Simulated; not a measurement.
The parent structure is GaIr in the CsCl type structure (space group Pm-3m, No. 221; a = 3.020 Å; relaxed with 0.1 eV smearing). Axes: x, y, z lie along the cube axes.

Now apply this change: compressive biaxial strain of 0.84 % in the plane normal to [001], as in epitaxy on a mismatched substrate; the out-of-plane cell vector and the atoms relax.

Levels (PAW): PBEsol (420 eV, no SOC); PBEsol+SOC (420 eV, noncollinear with spin-orbit coupling).

The geometry is relaxed with PBEsol.

```
Item              Result
---------------  -------
PBEsol pressure  0.1 GPa
```

Problem. How does going to PBEsol+SOC change the pressure?

Solution. The pressure rises by 0.35 GPa, from 0.1 GPa to 0.5 GPa.

Single points use the geometry relaxed with PBEsol. The spin-orbit shifts are approximate. Stability against distortions was not tested. The runs without spin-orbit coupling are not spin-polarised.
